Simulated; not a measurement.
Input and output of a self-consistent single point for MgPd5 (R3, 6 atoms in the cell) (unnamed code).

Level of theory: PBEsol, default PAW files made with PBE (plane waves; the unnamed code).

```yaml
crystal:
  lattice:
    - [2.41505, 1.39433, 4.57238]
    - [-2.41505, 1.39433, 4.57238]
    - [0.00000, -2.78865, 4.57238]
  atoms:
    - { symbol: Mg, position: [0.00364, 0.00364, 0.00364] }
    - { symbol: Pd, position: [0.50000, 0.83166, 0.16834] }
    - { symbol: Pd, position: [0.16834, 0.50000, 0.83166] }
    - { symbol: Pd, position: [0.83166, 0.16834, 0.50000] }
    - { symbol: Pd, position: [0.33173, 0.33173, 0.33173] }
    - { symbol: Pd, position: [0.66827, 0.66827, 0.66827] }
```

Reference input (self-consistent single point, DFT, PBEsol, plane waves, default PAW files made with PBE): basis.ecutwfc = 420 eV; kpoints.mp_grid.grid = 7 7 7; hamiltonian.xc = pbesol; hamiltonian.pseudopotentials = {kind: paw} (the program's default PAW files); scf.occupations.method = gaussian; scf.occupations.width = 0.1 eV. This run's input differs from it in these lines:

Unnamed-code input:
```diff
@@ -16,3 +16,3 @@
 kpoints:
-  mp_grid: { grid: [7, 7, 7] }
+  mp_grid: { grid: [10, 10, 10] }
 hamiltonian:
@@ -21,3 +21,3 @@
 scf:
-  occupations: { method: gaussian, width: 0.1 eV }
+  occupations: { method: tetrahedron }
 output:
```

Output (repeated stretches shortened):

```
SCF iter   1: F=—  HF=-36447.083210 eV  |F-HF|=—  |Δ(HF+E_count)|=         —  Δρ=1.13e-2  dr2=1.15e-1  ethr=1.77e-3  ⟨swp⟩=6.0  Hψ=33749  notcnv=0  defer=63
all-band conjugate gradients solve this SCF's bands
preconditioner: auto → Kerker (q_TF=auto, 2.765 Å⁻¹)
SCF iter   2: F=—  HF=-36447.066990 eV  |F-HF|=—  |Δ(HF+E_count)|=   1.62e-2  Δρ=5.23e-3  dr2=2.65e-2  ethr=1.15e-4  ⟨swp⟩=2.1  Hψ=16495  notcnv=0  defer=729
SCF iter   3: F=—  HF=-36447.065998 eV  |F-HF|=—  |Δ(HF+E_count)|=   9.92e-4  Δρ=2.97e-3  dr2=1.12e-2  ethr=2.65e-5  ⟨swp⟩=2.4  Hψ=13767  notcnv=0  defer=729
   [... lines left out ...]
SCF iter   8: F=—  HF=-36447.064828 eV  |F-HF|=—  |Δ(HF+E_count)|=   9.66e-6  Δρ=1.40e-5  dr2=2.15e-7  ethr=5.69e-9  ⟨swp⟩=2.0  Hψ=10459  notcnv=0  defer=729
SCF iter   9: F=-36447.064828 eV  HF=-36447.064828 eV  |F-HF|=1.92e-8  |Δ(HF+E_count)|=   2.89e-7  Δρ=4.80e-6  dr2=3.06e-8  ethr=1.00e-10  ⟨swp⟩=6.4  Hψ=37041  notcnv=0
the band table was not solved further: it holds the bands as the self-consistency loop left them (on a frozen-density pass, as that pass's own solve left …
SCF 1 converged in 9 iterations: F = -36447.064828 eV  dr2 = 3.06e-8
Stability not checked (fill_not_monotonic)
Free energy (F): -36447.064828 eV
Internal energy: -36447.064810 eV  (E = F + TS)
E sigma→0 (E₀):  -36447.064828 eV
Entropy (-TS):   -0.000018 eV (-0.003 meV/atom)
Fermi energy:    16.800229 eV
--- Forces (eV/Å), atoms counted from 1 ---
  atom   1  Mg    -0.00000000     0.00000000    -0.22690820
  atom   2  Pd     0.07042310    -0.00152909     0.08248447
  atom   3  Pd    -0.03388732     0.06175274     0.08248447
  atom   4  Pd    -0.03653578    -0.06022365     0.08248447
  atom   5  Pd     0.00000000    -0.00000000     0.02307975
  atom   6  Pd     0.00000000    -0.00000000    -0.04363082
--- Stress (GPa, compression-positive) ---
       -6.001567       0.000000       0.000000
       -0.000000      -6.001567       0.000000
        0.000000       0.000000      -5.768760
  P = ⅓ Tr σ = -5.9240 GPa (-59.240 kbar)
  The stress holds the Pulay correction. Without it, at fixed plane waves, as pw.x and ABINIT print it: P = -5.9597 GPa
```

The run converged in 9 iterations. Against the reference run the free energy rises by 2.0 meV/atom, the pressure hardly changes (-5.87 to -5.92 GPa) and the largest force hardly changes (0.228 to 0.227 eV/Å). The rise comes from the smearing term in the reference's free energy: the energy extrapolated to zero smearing falls instead (-36447.051 to -36447.065 eV). With tetrahedron occupations in a metal, forces and stress need not agree exactly with the energy, and small forces do change here: on atom 5 along z, from -0.005 to 0.023 eV/Å.

The starting cell comes from a database of computed structures (which also holds hypothetical and non-ambient phases and stackings), without a prior relaxation at this level. Its lattice was rescaled by up to half a per cent. One atom was moved a little off its site on purpose. Spin polarisation is off. With a pressure of about -6 GPa the cell is away from its equilibrium volume at this level. The unnamed code's pressure includes its estimate of the finite-basis (Pulay) stress.

Cost on one core of a shared machine: roughly 80 s.
